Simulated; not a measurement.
## Step by step: formation energy of NaC24 (P6/mmm) from the elements

This concerns the formation energy of NaC24 (P6/mmm) from the elements. Reaction: Na (bcc) + 24 C (graphite) → NaC24 (P6/mmm). A negative value means that the right-hand side lies lower. The value is per atom of the solid.

NaC24 (P6/mmm), 25 atoms in the cell; this is a structure built by hand that this text hasn't matched to a measured one. Conventional cell: a = 8.567 Å, b = 8.567 Å, c = 4.378 Å, α = 90.00°, β = 90.00°, γ = 120.00°.

The program with PAW potentials; structures come from PBE+D3(BJ) relaxations, nuclei static, no net charge. The program runs with its PAW set soft_1. Other levels take these structures. The lattices are those relaxed with PBE+D3(BJ), so at other levels the solids can be strained. Larger cells are relaxed from a start prepared with the learned potential CHGNet, on a coarser mesh till forces fall under 0.03 eV/Å, which some starts already meet. A dispersion term (D3(BJ), or D4 for r2SCAN) was computed beside these levels and is taken off wherever the name lacks it. Space groups of crystals are read within 0.01 Å.

Total energies of the cells in eV, at zero smearing width. They compare only within one column; the weights balance every element.

```
cell            atoms  weight          PBE
--------------  -----  ------  -----------
NaC24 (P6/mmm)     25      +1  -7509.01766
Na (bcc)            1      −1  -1486.41074
C (graphite)        4      −6  -1003.71747
```

PBE: (-7509.01766) − (-1486.41074) − 6 × (-1003.71747) = -0.302 eV; dividing by 25 atoms gives -0.01 eV/atom.

What follows from the PBE value: A formula unit of NaC24 has 25 atoms, so it forms with -0.0121 × 25 = -0.302 eV, or -29.1 kJ/mol at 96.485 kJ/mol per eV. The sign is no evidence that the compound is stable: PBE without a dispersion term misses most of the binding between graphite's layers, which must be pushed apart to let Na in. With D3(BJ) on the same structures, the formation energy turns positive.
